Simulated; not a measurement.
Consider F vacancy in RbAlF4 (P4/mmm), charge state +1. Level of theory: PBE, PAW (plane waves to 420 eV).

Settings: 108 host sites, the relaxed PBE lattice, the Γ point alone, smearing 0.01 eV, spin-restricted, no image-charge correction. Energies are static. The charge state is imposed; whether it is stable for some Fermi level was not computed. Forms of the defect that were not tried may lie lower.

Barriers: single points on a 2×2×2 k-point mesh shifted by half a step at the bands' geometries.

The step: one F atom jumps into the vacancy from a nearby F site (strongly reconstructed ends). Atoms about the jump, Cartesian Å from the middle of the jump, before and after:

```
atom     x0     y0     z0     x1     y1     z1
----  -----  -----  -----  -----  -----  -----
F1    -0.96   0.97  -0.12   0.96  -0.97   0.12
Al2    0.87   1.00  -0.10   1.04   0.86   0.09
F3     0.87  -0.09   1.24   0.96   0.86   1.82
F4     0.87   0.90  -1.82   0.06   0.86  -1.34
F5    -2.74  -1.00   0.00  -2.96  -0.97  -0.11
F6    -0.96  -2.95   0.11  -0.99  -2.75   0.01
Al7   -2.85   0.86  -0.01  -2.99   0.86  -0.09
Al8    0.87  -3.03   0.08   0.87  -2.85   0.01
F9    -2.73   0.87   1.77  -1.90   0.86   1.25
F10    0.87  -2.05  -1.35   0.88  -2.75  -1.76
F11    0.87  -2.95   1.81   0.85  -2.93   1.79
F12   -2.92   0.84  -1.78  -2.89   0.86  -1.81
F13    0.87   2.68   0.50   0.96   2.69   0.12
F14    2.70   0.97  -0.12   2.74   0.86  -0.46
```

Problem. Give the saddle-point geometry and the barrier.

Solution. 
```tsv
atom	x	y	z
F1	-0.21	-0.23	0.00
Al2	1.01	1.00	0.00
F3	1.13	0.96	1.77
F4	0.97	1.11	-1.77
F5	-2.97	-1.04	0.05
F6	-1.02	-2.98	-0.05
Al7	-2.92	0.79	0.02
Al8	0.81	-2.94	-0.02
F9	-2.44	0.82	1.68
F10	0.84	-2.47	-1.68
F11	0.79	-2.58	1.68
F12	-2.57	0.77	-1.68
F13	0.62	2.74	0.11
F14	2.75	0.60	-0.12
```
It lies 0.53 eV above the start and 0.53 eV above the end. The saddle point's order was not checked, and it lies on a symmetry element of the cell, where a band can be held.
